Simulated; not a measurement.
Surface dipole of H on the unreconstructed (0001) surface of hcp Co, ferromagnetic against coverage, at the site 'hollow Co-Co-Co', the lowest in the largest cell among the sites where it stayed whole and in place in three cells or more (slabs this thin don't tell apart sites within some 0.05 eV). Each cell holds one H; the change of the work function counts from the clean slab in the same cell, the adsorption energy from ½ H2(g) (no zero-point or thermal terms).

Method: PBE (plane waves to 420 eV, PAW).

Slabs of 4 planes (6.0 Å), the lower half held, dipole-corrected, Fermi-Dirac smearing 0.1 eV, no spin-orbit coupling.

| area an adsorbate A (Å²) | k-mesh | Δφ (eV) | E_ads (eV) | height (Å) | moment of the cell (μB) |
|---|---|---|---|---|---|
| 48.4 | 5x5 | -0.01 | -0.55 | 0.99 | 60.61 |
| 21.5 | 7x7 | -0.04 | -0.54 | 0.96 | 26.58 |
| 5.4 | 14x14 | -0.13 | -0.47 | 0.91 | 6.29 |

All shifts of the work function are under 0.15 eV, near what meshes and slab thickness leave open, so there is no dipole to tell from them.

Topping's model of dipoles that weaken each other is not fitted: it wants three cells n × n with a clear dipole that keeps its sign and shrinks with coverage.

Binding. From the thinnest to the densest layer E_ads moves by 0.07 eV: binding is weaker in the densest layer. The slabs are thin and the meshes differ from cell to cell, which leaves some hundredths of an eV open.
